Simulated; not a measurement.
Na on a cation site across 3 hosts. All values below come from PBE, PAW (plane waves to 420 eV). Charged cells are image-corrected; levels hold to tenths of an eV, spin–orbit coupling is left out, only levels at least 0.1 eV inside the gap count (those within 0.2 eV of an edge may still be shallow), and each defect is the lowest state found from one start.

```json
[
 {"host": "wurtzite ZnO", "site at the start": "the Zn site", "sites, k-points": "96, 2×2×2 shifted", "gap (eV)": "0.74", "localised charge states": "−1", "levels above the VBM (eV)": "none; −1 throughout"},
 {"host": "ferroelectric LiNbO3", "site at the start": "the Li site", "sites, k-points": "120, 2×2×2 Γ-centred", "gap (eV)": "3.53", "localised charge states": "0", "levels above the VBM (eV)": "none; 0 throughout"},
 {"host": "rock-salt LiF", "site at the start": "the Li site", "sites, k-points": "64, 2×2×2 shifted", "gap (eV)": "8.83", "localised charge states": "0", "levels above the VBM (eV)": "none; 0 throughout"}
]
```

No host shows a level between localised states in the gap under PBE. On the Li sites Na replaces an ion of the same charge. On the Zn site it is an acceptor, and in its neutral state the hole spread over the valence band. PBE tends to spread such holes too far, so it can miss a deep acceptor level in ZnO.
